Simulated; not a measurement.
**Zone-centre phonon calculation of ZrIn3 (I4/mmm, 8 atoms in the cell) at several settings**

```
ZrIn3
1.0
   -2.16310     2.16310     9.55334
    2.16310    -2.16310     9.55334
    2.16310     2.16310    -9.55334
Zr In
2 6
Direct
  0.88102   0.88102   0.00000
  0.11898   0.11898   0.00000
  0.00000   0.50000   0.50000
  0.50000   0.00000   0.50000
  0.75000   0.25000   0.50000
  0.25000   0.75000   0.50000
  0.62387   0.62387   0.00000
  0.37613   0.37613   0.00000
```

Base: the program with PBEsol, default PAW files made with PBE. Its settings: kpoints.mp_grid.grid = 5 5 5; hamiltonian.xc = pbesol; hamiltonian.pseudopotentials = {kind: paw} (the program's default PAW files); scf.occupations.method = cold; scf.occupations.width = 0.1 eV. Starting volume 22.35 Å³ per atom.

Each line gives the change from the base single point and the result:

- hamiltonian.xc: pbesol → lda; scf.convergence.dr2_threshold: default (1e-07 eV in the single point, 1e-11 eV in the phonon runs below) → 0.0001 eV; phonons.method: default → dfpt [DFT, LDA (PW92), plane waves, default PAW files made with PBE]: zone-centre frequencies (cm⁻¹; negative means imaginary) 0, 0, 0, 48, 48, 59, 59, 78, 81, 90, 90, 96, 103, 106, 124, 124, 125, 131, 131, 156, 156, 160, 170, 170.
- hamiltonian.xc: pbesol → lda; phonons.method: default → dfpt [DFT, LDA (PW92), plane waves, default PAW files made with PBE]: zone-centre frequencies (cm⁻¹; negative means imaginary) 0, 0, 0, 48, 48, 59, 59, 78, 81, 90, 90, 96, 103, 106, 124, 124, 125, 131, 131, 156, 156, 160, 170, 170.
- kpoints.mp_grid.grid: 5 5 5 → 2 2 2; hamiltonian.xc: pbesol → lda; phonons.method: default → dfpt [DFT, LDA (PW92), plane waves, default PAW files made with PBE]: zone-centre frequencies (cm⁻¹; negative means imaginary) -76, -76, 0, 0, 0, 24, 39, 39, 88, 88, 90, 100, 100, 108, 110, 110, 110, 135, 135, 146, 146, 149, 164, 164.

The starting cell comes from a database of computed structures (which also holds hypothetical and non-ambient phases and stackings), without a prior relaxation at this level.

Frequencies belong to this unrelaxed cell. It is metallic here, so there is no LO-TO splitting to add. The imaginary pair on the 2 2 2 mesh is an artefact of that coarse mesh: it is gone at 5 5 5.

Keys are those of the program.
